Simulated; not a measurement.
Take CdTe in the rock salt structure (space group Fm-3m, No. 225; a = 6.024 Å; a model cell; relaxed with 0.1 eV smearing) as the base. Axes: x, y, z lie along the cube axes.

Structures relaxed with Kohn–Sham DFT with the PBE-D3(BJ) functional, run with PAW and 420 eV plane waves, no spin-orbit coupling.

Base:

Simulated powder pattern, Cu Kα1, λ = 1.54056 Å (kinematic, ideal powder, no thermal factors, no anomalous dispersion; the 10 strongest lines at most, above 2 %, up to 2θ = 90°):

```
2θ (°)  I/Imax (%)    hkl
------  ----------  -----
29.64          100  (200)
42.41           74  (220)
52.59           26  (222)
61.53           12  (400)
69.76           33  (420)
77.58           24  (422)
```

One thing is altered: biaxial strain −4.89 %, plane normal [001], relaxed out of plane (Cartesian); in-plane vectors clamped, the third vector and the atoms free.

### Question
Predict the new powder pattern.

### Answer

Simulated powder pattern, Cu Kα1, λ = 1.54056 Å (kinematic, ideal powder, no thermal factors, no anomalous dispersion; the 10 strongest lines at most, above 2 %, up to 2θ = 90°):

```json
[
 {"2θ (°)": "28.63", "d (Å)": "3.116", "I/Imax (%)": "63", "hkl": "(002)"},
 {"2θ (°)": "31.20", "d (Å)": "2.865", "I/Imax (%)": "100", "hkl": "(200)"},
 {"2θ (°)": "42.85", "d (Å)": "2.109", "I/Imax (%)": "83", "hkl": "(202)"},
 {"2θ (°)": "44.70", "d (Å)": "2.026", "I/Imax (%)": "36", "hkl": "(220)"},
 {"2θ (°)": "53.95", "d (Å)": "1.698", "I/Imax (%)": "41", "hkl": "(222)"},
 {"2θ (°)": "68.51", "d (Å)": "1.369", "I/Imax (%)": "20", "hkl": "(204)"},
 {"2θ (°)": "72.58", "d (Å)": "1.301", "I/Imax (%)": "17", "hkl": "(402)"},
 {"2θ (°)": "73.92", "d (Å)": "1.281", "I/Imax (%)": "16", "hkl": "(420)"},
 {"2θ (°)": "77.19", "d (Å)": "1.235", "I/Imax (%)": "14", "hkl": "(224)"},
 {"2θ (°)": "81.10", "d (Å)": "1.185", "I/Imax (%)": "25", "hkl": "(422)"}
]
```

The indices refer to the base's conventional cell; one index is shown for lines that coincide. The space group is now I4/mmm (No. 139).

No phonon test of stability was made. The final runs are not spin-polarised. This is not the structure that CdTe has at room temperature and ambient pressure.
